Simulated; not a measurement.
Starting geometry of a relaxation of a model of amorphous Ta₁₆O₄₃Al₂, as a machine-learned potential (CHGNet) left it. It is a model cell: composition and starting density were chosen by hand, and all elements were melted together.

```
Al2Ta16O43
1.0
    9.46838     0.00000     0.00000
    0.00000     9.46838     0.00000
    0.00000     0.00000     9.46838
Ta O Al
16 43 2
Direct
  0.34573   0.31725   0.09509
  0.37582   0.42873   0.70071
  0.64620   0.44995   0.31640
  0.32667   0.60782   0.34182
  0.94707   0.84689   0.50871
  0.85977   0.26507   0.06894
  0.76283   0.75902   0.17981
  0.18282   0.78241   0.83049
  0.45520   0.10671   0.50436
  0.49271   0.81986   0.75895
  0.76434   0.05779   0.76197
  0.00515   0.47819   0.54180
  0.73289   0.54629   0.83189
  0.78914   0.22216   0.47900
  0.10759   0.10373   0.34083
  0.40830   0.94583   0.14256
  0.02275   0.35218   0.00468
  0.78509   0.27984   0.25980
  0.00598   0.30215   0.44072
  0.55891   0.45631   0.77458
  0.25435   0.12920   0.47550
  0.92848   0.83321   0.11111
  0.38793   0.49168   0.51507
  0.10148   0.90005   0.39384
  0.66107   0.07124   0.56998
  0.79475   0.83395   0.36382
  0.77940   0.43191   0.48966
  0.41276   0.13088   0.04885
  0.29862   0.51373   0.17699
  0.54331   0.61606   0.34292
  0.28557   0.38928   0.90948
  0.14041   0.56855   0.42262
  0.91668   0.50376   0.75489
  0.10315   0.63324   0.92612
  0.59550   0.98039   0.83455
  0.21716   0.25477   0.22984
  0.41288   0.23748   0.66553
  0.20178   0.99089   0.17008
  0.33720   0.78760   0.26581
  0.82920   0.10464   0.94899
  0.52584   0.37038   0.17139
  0.46848   0.03876   0.31517
  0.74139   0.38653   0.96441
  0.15327   0.43163   0.68586
  0.59351   0.86020   0.13065
  0.10610   0.78869   0.65057
  0.35173   0.66303   0.75229
  0.83549   0.23328   0.68097
  0.64612   0.70655   0.71235
  0.87201   0.91355   0.69130
  0.42988   0.92232   0.60004
  0.58273   0.27218   0.43403
  0.92138   0.06438   0.44982
  0.78934   0.55947   0.22352
  0.97562   0.11516   0.17228
  0.36819   0.85093   0.93681
  0.90811   0.65343   0.51613
  0.73670   0.67405   0.97557
  0.09952   0.95081   0.89861
  0.09294   0.45691   0.86816
  0.04218   0.97080   0.07034
```

Method: PBE, scalar-relativistic without spin-orbit coupling (plane waves to 420 eV, PAW). Sampling: the zone centre alone; Fermi-Dirac width 0.02 eV; no spin polarisation. The cell may change its volume, not its shape.

Neighbours within Ta-Ta 3.12 Å, Ta-O 2.56 Å, Ta-Al 2.89 Å, O-O 1.58 Å, O-Al 2.24 Å, Al-Al 2.66 Å count as bonded. Two cations that share two anions don't count as bonded, nor two that share one unless they lie closer than Ta-Ta 3.04 Å, Ta-Al 2.81 Å, Al-Al 2.59 Å.

Question: What does the relaxation do?

Answer: The energy falls by 8 meV/atom in 18 steps, and the largest force component goes from 0.67 to 0.020 eV/Å. The calculation finished and met its thresholds. The volume changes by +3.7 %, to 880.3 Å³ (the energy change holds a step of up to some meV/atom where a fresh plane-wave basis is taken at the new cell). Stress components of up to 1.7 GPa stay. Mean coordination at one set of cut-offs (metal atoms count anions alone where O, N, F or Cl are present): Ta 5.62 to 5.62, O 2.30 to 2.30, Al 4.50 to 4.50.

Question: How do the atoms move (Å, apart from the cell's own change and a common shift)?

Answer: 
| atom | dx | dy | dz |
|---|---|---|---|
| O30 | -0.16 | -0.31 | 0.05 |
| O23 | -0.22 | 0.19 | 0.15 |
| O32 | -0.11 | -0.15 | -0.11 |
| O57 | 0.09 | 0.02 | 0.18 |
| O46 | 0.08 | 0.18 | -0.04 |
| O40 | 0.16 | 0.05 | -0.09 |
| O58 | -0.08 | -0.12 | 0.10 |
| O37 | -0.09 | 0.08 | -0.12 |
| O51 | 0.08 | 0.09 | 0.13 |
| O47 | 0.05 | 0.14 | 0.07 |
| O27 | 0.13 | -0.04 | -0.10 |
| O53 | -0.11 | -0.04 | -0.11 |
| Al60 | -0.14 | 0.07 | -0.05 |
| O26 | 0.07 | -0.14 | -0.01 |
| O33 | -0.12 | -0.05 | 0.08 |
| Ta3 | 0.01 | -0.10 | -0.11 |
| O56 | 0.08 | 0.11 | 0.05 |
| O49 | 0.00 | 0.00 | 0.15 |
| Ta10 | 0.07 | 0.07 | 0.10 |
| O35 | 0.14 | 0.04 | 0.03 |
| O48 | 0.11 | -0.02 | -0.09 |
| O34 | 0.00 | 0.07 | -0.12 |
| O19 | 0.04 | -0.12 | -0.02 |
| Ta13 | -0.08 | -0.07 | 0.07 |
| O44 | -0.09 | 0.07 | -0.02 |
| O21 | 0.02 | -0.09 | -0.06 |
| O17 | -0.03 | 0.10 | 0.02 |
| O45 | 0.03 | 0.03 | 0.10 |
| O43 | -0.03 | -0.10 | 0.02 |
| O25 | 0.00 | 0.08 | 0.06 |
| Ta11 | 0.09 | 0.05 | -0.03 |
| O55 | 0.08 | 0.00 | -0.06 |
| O18 | 0.01 | -0.07 | -0.06 |
| O24 | -0.07 | 0.04 | -0.06 |
| O59 | 0.06 | -0.04 | 0.06 |
| O28 | 0.01 | 0.02 | 0.09 |
| Ta2 | -0.08 | 0.01 | 0.04 |
| Ta15 | -0.03 | 0.08 | 0.03 |
| Al61 | 0.07 | -0.04 | 0.05 |
| O39 | 0.07 | -0.06 | 0.02 |
| Ta8 | 0.03 | 0.05 | -0.06 |
| O50 | 0.02 | 0.06 | -0.06 |
| O41 | -0.01 | 0.00 | -0.08 |
| O54 | -0.07 | 0.02 | 0.02 |
| O38 | 0.06 | -0.04 | 0.03 |
| O22 | -0.05 | 0.03 | -0.05 |
| O42 | 0.01 | -0.04 | 0.06 |
| Ta12 | -0.04 | -0.02 | -0.06 |
| Ta6 | 0.06 | -0.02 | -0.03 |
| O20 | -0.06 | -0.01 | -0.01 |
| O29 | 0.03 | -0.04 | 0.03 |
| Ta4 | -0.06 | -0.02 | 0.01 |
| O31 | -0.04 | 0.01 | -0.02 |
| O36 | 0.00 | -0.03 | -0.04 |
| Ta14 | 0.01 | -0.03 | -0.03 |
| Ta1 | -0.03 | 0.01 | -0.01 |
| Ta5 | 0.02 | 0.01 | -0.03 |
| O52 | 0.02 | 0.00 | -0.03 |
| Ta7 | 0.00 | 0.01 | -0.03 |
| Ta16 | -0.01 | 0.01 | 0.02 |
| Ta9 | 0.02 | 0.00 | 0.00 |
